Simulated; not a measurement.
CO on the 1x1 (111) surface of fcc Ag, one in a 1x1 cell, energies for each (7.5 Å²). Energies are against CO(g), without zero-point or thermal terms; each row is named by its start.

Method: PBE (plane waves to 420 eV, PAW).

Which site has the lowest adsorption energy?
A. top Ag
B. bridge Ag-Ag (span 2.9 Å)
C. hollow Ag-Ag-Ag over Ag at depth 4.7 Å
D. hollow Ag-Ag-Ag over Ag at depth 2.4 Å

A, top Ag. All four energies are positive, so at this coverage of one CO per surface atom no site binds CO against the gas. Adsorption energies: top Ag 0.06 eV; bridge Ag-Ag (span 2.9 Å) 0.35 eV; hollow Ag-Ag-Ag over Ag at depth 4.7 Å 0.41 eV; hollow Ag-Ag-Ag over Ag at depth 2.4 Å 0.41 eV.
